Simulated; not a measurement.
**CsPbBr3, pressure series**

Start from CsPbBr3 in the cubic perovskite structure (space group Pm-3m, No. 221; a = 6.003 Å).

Cell and atoms are relaxed at each pressure.

Computed with PBE, scalar-relativistic without spin-orbit coupling.

```tsv
pressure (GPa)	band gap (eV)
-2	2.17
-1	1.97
0	1.78
0.3	1.73
0.7	?
1.5	1.52
3	1.28
5	0.99
7.5	0.67
```

Problem. Fit E_g = E₀ + αP + βP² to the rows shown and predict the withheld row.

Solution. Least squares on the printed values gives E₀ = 1.78 eV, α = -182 meV/GPa, β = 4.5 meV/GPa² (largest residual 0.00 eV); this predicts 1.66 eV, and the run gives 1.66 eV, in agreement.

With Pb present, leaving out spin-orbit coupling can change the band edges. Load acts through the strain it causes; cell and atoms are relaxed under it. Stability against distortions was not tested. No other phases were tried under pressure. Many cubic perovskites are stable only at high temperature; tilts and polar distortions were not tested. This is not the structure that CsPbBr3 has at room temperature and ambient pressure.
